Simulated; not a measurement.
Terminations of the (111) surface of fcc Ag, measured from the surface 'clean 1x1'. Atoms come from or go to: Ag: fcc Ag, Al: fcc Al, Cu: fcc Cu, F: ½ F2(g), Mo: bcc Mo, Nb: bcc Nb, Ni: fcc Ni, ferromagnetic, O: ½ O2(g), Ru: hcp Ru, Sb: rhombohedral Sb, Se: trigonal Se, Zr: hcp Zr. ΔE is the energy of forming the row's surface from that one (negative: more stable at these reservoirs); the vacuum level's shift is aligned on the shared bottom. No zero-point or thermal terms. These are constructed structures in small cells; real faces may alloy, dewet or reconstruct in larger ones, and not all known structures of the face are among them. Slabs of about 12 Å, Fermi-Dirac smearing of 0.1 eV. Bottom of the slabs: a bare face, its two planes held. Relaxed from the named starts with such symmetry as they have, on meshes of like density; energies extrapolated to zero smearing; spin only where a row says so; no spin-orbit coupling, no U. Brackets mark spin-polarised runs, whose order is one that fits the cell. A dash marks a value that is undefined for that row (no clear gap, or no work function of a gapped slab) or was not read reliably on its mesh.

Computed with PBE (plane waves to 420 eV, PAW).

```json
[
 {"surface": "(√3x√3)R30° layer of Sb, one a cell, on the site that continues the host's stacking", "atoms added per 1x1": "+0.333 Sb", "ΔE per 1x1 (eV)": "(withheld)", "shift of the vacuum level (eV)": "0.26", "work function (eV)": "4.68"},
 {"surface": "a layer of Cu in place of the third plane", "atoms added per 1x1": "-1 Ag, +1 Cu", "ΔE per 1x1 (eV)": "(withheld)", "shift of the vacuum level (eV)": "-0.01", "work function (eV)": "4.45"},
 {"surface": "a layer of Ni in place of the second plane [spin, 0.3 μB a cell]", "atoms added per 1x1": "-1 Ag, +1 Ni", "ΔE per 1x1 (eV)": "0.70", "shift of the vacuum level (eV)": "-0.07", "work function (eV)": "4.35"},
 {"surface": "a layer of Mo in place of the second plane", "atoms added per 1x1": "-1 Ag, +1 Mo", "ΔE per 1x1 (eV)": "1.38", "shift of the vacuum level (eV)": "-0.36", "work function (eV)": "4.07"},
 {"surface": "a layer of Zr in place of the second plane", "atoms added per 1x1": "-1 Ag, +1 Zr", "ΔE per 1x1 (eV)": "(withheld)", "shift of the vacuum level (eV)": "-0.67", "work function (eV)": "3.75"},
 {"surface": "a layer of Ru in place of the second plane", "atoms added per 1x1": "-1 Ag, +1 Ru", "ΔE per 1x1 (eV)": "1.49", "shift of the vacuum level (eV)": "0.02", "work function (eV)": "4.42"},
 {"surface": "(√3x√3)R30° layer of F, one a cell, on the site that continues the host's stacking", "atoms added per 1x1": "+0.333 F", "ΔE per 1x1 (eV)": "-0.84", "shift of the vacuum level (eV)": "1.62", "work function (eV)": "6.04"},
 {"surface": "a pseudomorphic layer of Cu in the host's stacking", "atoms added per 1x1": "+1 Cu", "ΔE per 1x1 (eV)": "(withheld)", "shift of the vacuum level (eV)": "-0.05", "work function (eV)": "4.36"},
 {"surface": "(√3x√3)R30° layer of O, one a cell, on the site that continues the host's stacking", "atoms added per 1x1": "+0.333 O", "ΔE per 1x1 (eV)": "-0.11", "shift of the vacuum level (eV)": "1.79", "work function (eV)": "6.20"},
 {"surface": "p(2x2) layer of Se, one a cell, on the site that continues the host's stacking", "atoms added per 1x1": "+0.25 Se", "ΔE per 1x1 (eV)": "-0.20", "shift of the vacuum level (eV)": "0.88", "work function (eV)": "5.31"},
 {"surface": "a pseudomorphic layer of Nb in the other hollow", "atoms added per 1x1": "+1 Nb", "ΔE per 1x1 (eV)": "(withheld)", "shift of the vacuum level (eV)": "0.56", "work function (eV)": "4.99"},
 {"surface": "a pseudomorphic layer of Al in the other hollow", "atoms added per 1x1": "+1 Al", "ΔE per 1x1 (eV)": "-0.01", "shift of the vacuum level (eV)": "-0.17", "work function (eV)": "4.26"}
]
```

Task: Fill in the missing entries.

Result: 
- (√3x√3)R30° layer of Sb, one a cell, on the site that continues the host's stacking, ΔE per 1x1 (eV): 0.08
- a layer of Cu in place of the third plane, ΔE per 1x1 (eV): 0.31
- a layer of Zr in place of the second plane, ΔE per 1x1 (eV): 0.07
- a pseudomorphic layer of Cu in the host's stacking, ΔE per 1x1 (eV): 0.53
- a pseudomorphic layer of Nb in the other hollow, ΔE per 1x1 (eV): 1.21
